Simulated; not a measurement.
PbI2, response to strain

Start from PbI2 in the CdI2 type structure (space group P-3m1, No. 164; a = 4.5599 Å, c = 7.0539 Å). Axes: x lies along a and z along c of the hexagonal cell.

Strains are applied to the cell and any free atomic positions relax; under biaxial strain the out-of-plane vector relaxes too.

The values are results of plane-wave PAW DFT at the r2SCAN+rVV10 level (unnamed code 500 eV), without spin-orbit coupling, not measurements.

Candidates:
(a) isotropic strain −2.31 %
(b) strain tensor (xx, yy, zz, yz, xz, xy) = (+0.12, −1.55, −2.02, +0.20, +0.22, +0.11) %
(c) isotropic strain +1.11 %
(d) biaxial strain +0.91 %, plane normal [001], relaxed out of plane
(e) isotropic strain +0.15 %

Before the change:

| Quantity | Value |
|---|---|
| Band gap | 2.58 eV |

Task: Order them by band gap, lowest first.

Result: (a) isotropic strain −2.31 % (2.46 eV), (b) strain tensor (xx, yy, zz, yz, xz, xy) = (+0.12, −1.55, −2.02, +0.20, +0.22, +0.11) % (2.49 eV), (d) biaxial strain +0.91 %, plane normal [001], relaxed out of plane (2.57 eV), (e) isotropic strain +0.15 % (2.59 eV), (c) isotropic strain +1.11 % (2.63 eV)

Spin-orbit coupling, missing from the scalar runs, can matter with I and Pb. No phonon test of stability was made.
